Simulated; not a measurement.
A geometry from early in the relaxation of OH on the 1x1 (101) surface of anatase TiO2 (cut with top plane O), one in a 2x1 cell, started at the site 'top O #2'.

```xyz
38
Lattice="7.5975 0.0000 0.0000 1.8994 5.2090 0.0000 0.0000 0.0000 28.5000" Properties=species:S:1:pos:R:3 pbc="T T T"
O      1.8994     2.2734     9.5548
O      5.6981     2.2734     9.5548
Ti     1.8994     3.8696    10.4672
Ti     5.6981     3.8696    10.4672
O      3.7988     4.3968    10.2347
O      7.5975     4.3968    10.2347
O      3.7988     0.6610    10.9426
O      7.5975     0.6610    10.9426
Ti     1.8994     1.0646    10.9433
Ti     5.6981     1.0646    10.9433
O      1.8994     2.8956    11.9562
O      5.6982     2.8956    11.9562
O      1.8994     0.6402    13.0347
O      5.6981     0.6402    13.0347
Ti     1.8994     2.3918    13.9586
Ti     5.6982     2.3918    13.9586
O      3.7988     2.8112    14.0001
O      7.5975     2.8112    14.0001
O      1.8994     4.3244    14.4999
O      5.6981     4.3244    14.4999
Ti     3.7987     4.7437    14.5414
Ti     7.5975     4.7437    14.5414
O      1.8994     1.2863    15.4653
O      5.6981     1.2863    15.4653
O      3.7988     4.2399    16.5438
O      7.5975     4.2399    16.5438
Ti     1.8994     0.8619    17.5567
Ti     5.6981     0.8619    17.5567
O      3.7988     1.2655    17.5574
O      7.5975     1.2655    17.5574
O      1.8994     2.7387    18.2653
O      5.6981     2.7387    18.2653
Ti     3.7988     3.2660    18.0328
Ti     7.5975     3.2660    18.0328
O      3.7988     4.8621    18.9452
O      7.5975     4.8621    18.9452
O      1.8994     2.7387    19.6052
H      2.4494     2.7387    20.4052
```

Set-up: 38 atoms, 9.4 Å thick at the start under the adsorbate (thin: gaps and levels are the slab's own); mesh 3x4x1; 0.01 eV smearing; dipole correction on; one frame; no symmetry held; spin-polarised, no spin-orbit, no U, no dispersion correction.

Problem. Which of the free atoms feel forces over three tenths of the largest with PBE, and what are they? Held atoms (counted from 1): 1, 2, 3, 4, 5, 6, 7, 8, 9, 10, 11, 12, 13, 14.

Solution. 

| atom | Fx (eV/Å) | Fy | Fz |
|---|---|---|---|
| O37 | -4.03 | -0.24 | 7.32 |
| O31 | 1.75 | 0.85 | -5.49 |
| Ti33 | 2.73 | 0.52 | -0.93 |
| Ti27 | -0.08 | -1.90 | -1.76 |
